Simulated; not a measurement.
**Lattice thermal conductivity of MgSe in the zinc blende structure**

Method: the linearised phonon Boltzmann equation (three-phonon plus isotope scattering); DFT at the LDA level; third-order constants from a 54-atom supercell out to 5.4 Å, harmonic mesh 6×6×6, k mesh 6×6×6, scattering mesh 15×15×15. The cell is a database entry relaxed within its symmetry; it need not be the phase found at ambient conditions. Dynamical quadrupoles are not included in the interpolation of the phonons between the solved wave vectors. Unless called populations, κ holds the coherence term between modes besides the Boltzmann populations.

```json
[
 {"T (K)": "100", "κ (W/m/K)": "58", "κ, relaxation time": "53", "coherences (mean)": "0.11"},
 {"T (K)": "150", "κ (W/m/K)": "39", "κ, relaxation time": "36", "coherences (mean)": "0.11"},
 {"T (K)": "200", "κ (W/m/K)": "29", "κ, relaxation time": "27", "coherences (mean)": "0.10"},
 {"T (K)": "250", "κ (W/m/K)": "24", "κ, relaxation time": "22", "coherences (mean)": "0.091"},
 {"T (K)": "300", "κ (W/m/K)": "20", "κ, relaxation time": "18", "coherences (mean)": "0.084"},
 {"T (K)": "400", "κ (W/m/K)": "15", "κ, relaxation time": "14", "coherences (mean)": "0.075"},
 {"T (K)": "500", "κ (W/m/K)": "12", "κ, relaxation time": "11", "coherences (mean)": "0.070"},
 {"T (K)": "600", "κ (W/m/K)": "10", "κ, relaxation time": "9.5", "coherences (mean)": "0.068"},
 {"T (K)": "800", "κ (W/m/K)": "7.8", "κ, relaxation time": "7.3", "coherences (mean)": "0.068"}
]
```

highest phonon frequency: 10.2 THz
exponent n of κ ∝ T⁻ⁿ above 300 K: 0.95

The result is for a perfect infinite crystal and omits four-phonon processes.

No phase change or melting is allowed for: the numbers belong to this structure as given.

The PAW data sets were generated under PBE and serve the other functionals too.
